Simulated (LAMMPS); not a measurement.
Cu (fcc) with 50 % of Cu sites Ni at 1770 K and zero pressure, started from the melt, with several potentials, in cells of 4000 atoms each.

Potentials compared:
- EAM-type CuNi.eam.alloy: classical MD, pair style eam/alloy, file CuNi.eam.alloy (LAMMPS); Onat and Durukanoglu, J Phys Cond Matt, 26, 035404 (2014)
- EAM-type smf7: classical MD, pair style eam, the elements' _smf7.eam files (smf7) (LAMMPS); Foiles, Phys Rev B 32, 7685 (1985)
- EAM-type universal-3 set of Foiles, Baskes and Daw: classical MD, pair style eam, the elements' _u3.eam files (universal-3 set of Foiles, Baskes and Daw) (LAMMPS); Foiles et al, Phys Rev B, 33, 7983 (1986)

```tsv
potential	state	volume	first peak of g(r), Cu-Ni	coordination number of Cu by Ni	self-diffusion coefficient of Cu (not corrected for cell size)	mean frequency of the atoms' velocity spectrum (diffusion included)	rough cost (ms per atom and simulated ps)
EAM-type CuNi.eam.alloy	liquid	13.334 ± 0.002 Å³/atom	2.48 Å, height 2.6	6.70 (counted to 3.54 Å)	(5.07 ± 0.08) × 10^-5 cm²/s	4.7 THz	1 to 3
EAM-type smf7	liquid	13.831 ± 0.003 Å³/atom	2.51 Å, height 2.4	6.08 (counted to 3.50 Å)	(5.69 ± 0.06) × 10^-5 cm²/s	4.7 THz	0.3 to 1
EAM-type universal-3 set of Foiles, Baskes and Daw	liquid	13.472 ± 0.003 Å³/atom	2.47 Å, height 2.6	6.29 (counted to 3.46 Å)	(5.6 ± 0.1) × 10^-5 cm²/s	4.7 THz	0.3 to 1
```

Costs are rough: whole-run CPU time with set-up and analysis, from shared machines, in bands a factor of about three wide.

Caution: a run this short can hold a crystal over, or a liquid under, the potential's own melting point, which these runs don't give.

States go by the mean squared displacement: a species diffuses where it passes 1.5 Å², still rises and gives D over 1e-6 cm²/s; a crystal has left its structure where atoms lie 0.35 Å off their sites on average or a cubic box changes its shape by 3 %, or the axial ratios of another lie 8 % off the starting cell's, which the potential's own relaxation can also do.

Errors of D are the spread over four groups of atoms in one short run; a floor of about 5 %, a picked value, is safer.

The ± values are statistical; the model's systematic error is not in them.
